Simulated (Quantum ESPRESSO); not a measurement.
Quantum ESPRESSO run on Mg5Ge (R32, 6 atoms in the cell): self-consistent single point

Computed with PBEsol, GBRV 1.5 ultrasoft (PBESOL) pseudopotentials (plane waves; Quantum ESPRESSO).

The input file:

```fortran
&control
 calculation = 'scf',
 prefix = 'Mg5Ge',
 outdir = './tmp/',
 pseudo_dir = './',
 tprnfor = .true.,
 tstress = .true.,
/
&system
 ibrav = 0,
 nat = 6,
 ntyp = 2,
 ecutwfc = 50,
 ecutrho = 250,
 occupations = 'smearing',
 smearing = 'cold',
 degauss = 0.0099958,
/
&electrons
 conv_thr = 1.0e-11,
 mixing_beta = 0.4,
/
ATOMIC_SPECIES
Mg    24.3050  mg_pbesol_v1.4.uspp.F.UPF
Ge    72.6300  ge_pbesol_v1.4.uspp.F.UPF
ATOMIC_POSITIONS alat
Mg    0.1537981241   -0.2663861651    1.2774793445
Mg    0.1537981241    0.2663861651    1.2774793445
Mg   -0.3075962483    0.0000000000    1.2774793445
Mg    0.0000000000    0.0000000000    1.7044308261
Mg    0.0000000000    0.0000000000    0.8505278629
Ge    0.0000000000    0.0000000000    0.0000000000
K_POINTS automatic
5 5 5  0 0 0
CELL_PARAMETERS angstrom
   2.7717430862     1.6002666169     5.2007460000
  -2.7717430862     1.6002666169     5.2007460000
   0.0000000000    -3.2005332338     5.2007460000
```

Log, with long lists cut:

```
     Message from routine setup:
     using ibrav=0 with symmetry is DISCOURAGED, use correct ibrav instead
     G-vector sticks info
     --------------------
     sticks:   dense  smooth     PW     G-vecs:    dense   smooth      PW
     Sum        2145    1709    493                62359    44487    6959

     bravais-lattice index     =            0
     lattice parameter (alat)  =      11.5399  a.u.
     unit-cell volume          =     934.0257 (a.u.)^3
     number of atoms/cell      =            6
     number of atomic types    =            2
     number of electrons       =        64.00
     number of Kohn-Sham states=           38
     kinetic-energy cutoff     =      50.0000  Ry
     charge density cutoff     =     250.0000  Ry
     scf convergence threshold =      1.0E-11
     mixing beta               =       0.4000
     number of iterations used =            8  plain     mixing
     Exchange-correlation= SLA  PW   PSX  PSC
                           (   1   4  10   8   0   0   0)

     crystal axes: (cart. coord. in units of alat)
               a(1) = (   0.453889   0.262053   0.851653 )
               a(2) = (  -0.453889   0.262053   0.851653 )
               a(3) = (   0.000000  -0.524106   0.851653 )

     reciprocal axes: (cart. coord. in units 2 pi/alat)
               b(1) = (  1.101590  0.636003  0.391396 )
               b(2) = ( -1.101590  0.636003  0.391396 )
               b(3) = (  0.000000 -1.272007  0.391396 )

     ./mg_pbesol_v1.4.uspp.F.UPF
     Pseudo is Ultrasoft, Zval = 10.0
     Using radial grid of  821 points,  7 beta functions with:
     Q(r) pseudized with  8 coefficients,  rinner =    1.200   1.200   1.200
                                                       1.200   1.200

     ./ge_pbesol_v1.4.uspp.F.UPF
     Pseudo is Ultrasoft + core correction, Zval = 14.0
     Using radial grid of  873 points,  6 beta functions with:
     Q(r) pseudized with  8 coefficients,  rinner =    1.400   1.400   1.400
                                                       1.400   1.400

     atomic species   valence    mass     pseudopotential
     Mg               10.00    24.30500     Mg( 1.00)
     Ge               14.00    72.63000     Ge( 1.00)

      6 Sym. Ops. (no inversion) found

   Cartesian axes

     site n.     atom                  positions (alat units)
         1        Mg     tau(   1) = (   0.1537981  -0.2663862   1.2774793  )
         2        Mg     tau(   2) = (   0.1537981   0.2663862   1.2774793  )
         3        Mg     tau(   3) = (  -0.3075962   0.0000000   1.2774793  )
         4        Mg     tau(   4) = (   0.0000000   0.0000000   1.7044308  )
         5        Mg     tau(   5) = (   0.0000000   0.0000000   0.8505279  )
         6        Ge     tau(   6) = (   0.0000000   0.0000000   0.0000000  )

     number of k points=    19  Marzari-Vanderbilt smearing, width (Ry)=  0.0100
                       cart. coord. in units 2pi/alat
        k(    1) = (   0.0000000   0.0000000   0.0000000), wk =   0.0160000
        k(    2) = (   0.0000000  -0.2544013   0.0782792), wk =   0.0960000
        k(    3) = (   0.0000000  -0.5088027   0.1565583), wk =   0.0960000
   [... 16 lines left out ...]

     Dense  grid:    62359 G-vectors     FFT dimensions: (  60,  60,  60)

     Smooth grid:    44487 G-vectors     FFT dimensions: (  54,  54,  54)

     Initial potential from superposition of free atoms

     starting charge      62.4981, renormalised to      64.0000

     Self-consistent Calculation

     iteration #  1     ecut=    50.00 Ry     beta= 0.40
     Davidson diagonalization with overlap
     ethr =  1.00E-02,  avg # of iterations =  5.9

     total energy              =    -838.75825240 Ry
     estimated scf accuracy    <       0.69727600 Ry

     iteration #  2     ecut=    50.00 Ry     beta= 0.40
     Davidson diagonalization with overlap
     ethr =  1.09E-03,  avg # of iterations =  2.0

     total energy              =    -838.76942125 Ry
     estimated scf accuracy    <       0.09496921 Ry

     iteration #  3     ecut=    50.00 Ry     beta= 0.40
     Davidson diagonalization with overlap
     ethr =  1.48E-04,  avg # of iterations =  2.0

     total energy              =    -838.78024207 Ry
     estimated scf accuracy    <       0.00773805 Ry

   [... 7 blocks of this kind left out ...]

     iteration # 11     ecut=    50.00 Ry     beta= 0.40
     Davidson diagonalization with overlap
     ethr =  1.67E-13,  avg # of iterations =  2.3

     total energy              =    -838.78023200 Ry
     estimated scf accuracy    <          3.3E-11 Ry

     iteration # 12     ecut=    50.00 Ry     beta= 0.40
     Davidson diagonalization with overlap
     ethr =  1.00E-13,  avg # of iterations =  2.0

     End of self-consistent calculation

          k = 0.0000 0.0000 0.0000 (  5549 PWs)   bands (ev):

   -70.0524 -70.0510 -69.9885 -69.9864 -69.9864 -37.0190 -37.0190 -37.0100
   -37.0080 -37.0080 -37.0059 -36.9545 -36.9522 -36.9522 -36.9493 -36.9463
   -36.9461 -36.9461 -36.9352 -36.9352 -18.5701 -18.5668 -18.5668 -18.5621
   -18.5621  -3.1029   1.6262   3.3031   4.2409   4.2409   5.0639   5.3162
     5.7820   5.7820   6.6345   7.2061   7.2061   7.5158

          k = 0.0000-0.2544 0.0783 (  5565 PWs)   bands (ev):

   -70.0522 -70.0511 -69.9883 -69.9866 -69.9865 -37.0194 -37.0182 -37.0095
   -37.0087 -37.0077 -37.0061 -36.9567 -36.9541 -36.9488 -36.9468 -36.9466
   -36.9454 -36.9451 -36.9381 -36.9360 -18.5700 -18.5668 -18.5668 -18.5622
   -18.5621  -2.9392   1.2522   3.2049   3.5432   3.9331   4.9508   5.3343
     5.5076   6.0606   6.5209   6.7563   8.0340   9.0980

   [... 17 blocks of this kind left out ...]

     the Fermi energy is     5.9495 ev

!    total energy              =    -838.78023200 Ry
     estimated scf accuracy    <          1.3E-12 Ry
     smearing contrib. (-TS)   =      -0.00036316 Ry
     internal energy E=F+TS    =    -838.77986884 Ry

     The total energy is F=E-TS. E is the sum of the following terms:
     one-electron contribution =    -658.39196062 Ry
     hartree contribution      =     329.73035590 Ry
     xc contribution           =    -140.44720496 Ry
     ewald contribution        =    -369.67105916 Ry

     convergence has been achieved in  12 iterations

     Forces acting on atoms (cartesian axes, Ry/au):

     atom    1 type  1   force =    -0.00018193    0.00031512   -0.00000000
     atom    2 type  1   force =    -0.00018193   -0.00031512    0.00000000
     atom    3 type  1   force =     0.00036386    0.00000000    0.00000000
     atom    4 type  1   force =     0.00000000   -0.00000000   -0.00096969
     atom    5 type  1   force =    -0.00000000    0.00000000    0.00096969
     atom    6 type  2   force =     0.00000000   -0.00000000    0.00000000

     Total force =     0.001509     Total SCF correction =     0.000002

          total   stress  (Ry/bohr**3)                   (kbar)     P=      -34.36
  -0.00018847  -0.00000000   0.00000000          -27.73       -0.00        0.00
   0.00000000  -0.00018847  -0.00000000            0.00      -27.73       -0.00
   0.00000000   0.00000000  -0.00032373            0.00        0.00      -47.62

   JOB DONE.
```

The run converged in 12 iterations.

The starting cell comes from a database of computed structures (which also holds hypothetical and non-ambient phases and stackings), without a prior relaxation at this level. Its lattice was rescaled by a random factor within 2.5 % of one. With a pressure of about -3 GPa the cell is away from its equilibrium volume at this level.

Cost on one core of a shared machine: roughly 3 min.
